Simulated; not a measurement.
```
CELL_PARAMETERS angstrom
     20.00000     0.00000     0.00000
      0.00000    20.50000     0.00000
      0.00000     0.00000     4.35943
ATOMIC_POSITIONS crystal
  Mo 0.28705 0.34877 0.00000
  Mo 0.28207 0.42371 0.50000
  Mo 0.27878 0.50000 0.00000
  Mo 0.28207 0.57629 0.50000
  Mo 0.28705 0.65123 0.00000
  Mo 0.39173 0.27687 0.00000
  Mo 0.38909 0.34397 0.50000
  Mo 0.38619 0.42350 0.00000
  Mo 0.38661 0.50000 0.50000
  Mo 0.38619 0.57650 0.00000
  Mo 0.38909 0.65603 0.50000
  Mo 0.39173 0.72313 0.00000
  Mo 0.50000 0.27452 0.50000
  Mo 0.50000 0.34405 0.00000
  Mo 0.50000 0.42276 0.50000
  Mo 0.50000 0.50000 0.00000
  Mo 0.50000 0.57724 0.50000
  Mo 0.50000 0.65595 0.00000
  Mo 0.50000 0.72548 0.50000
  Mo 0.60827 0.27687 0.00000
  Mo 0.61091 0.34397 0.50000
  Mo 0.61381 0.42350 0.00000
  Mo 0.61339 0.50000 0.50000
  Mo 0.61381 0.57650 0.00000
  Mo 0.61091 0.65603 0.50000
  Mo 0.60827 0.72313 0.00000
  Mo 0.71295 0.34877 0.00000
  Mo 0.71793 0.42371 0.50000
  Mo 0.72122 0.50000 0.00000
  Mo 0.71793 0.57629 0.50000
  Mo 0.71295 0.65123 0.00000
```

All values below come from PBE (plane waves to 420 eV, PAW). Mesh 1×1×14. No spin polarisation, so a magnetic state wasn't tested. Periodic along z alone, with about 11 Å of vacuum beside it. A model structure. Symmetry and one short period hold its shape; lower forms weren't sought. Values not marked SOC lack spin–orbit coupling. Buckling under compression is shut out by symmetry and the short period.

### Question
Say what this body is, and give its properties.

### Answer
Bare Mo wire along [110], 31 atoms a period. An idealised model, cut from the bulk lattice.
```
Quantity                                                       Result
-----------------------------------------------  --------------------
largest distance between nuclei across the axis               10.54 Å
energy over the bulk Mo                                +1025 meV/atom
PBE gap                                          none (under 0.01 eV)
axial stiffness dF/dε                                          224 nN
```
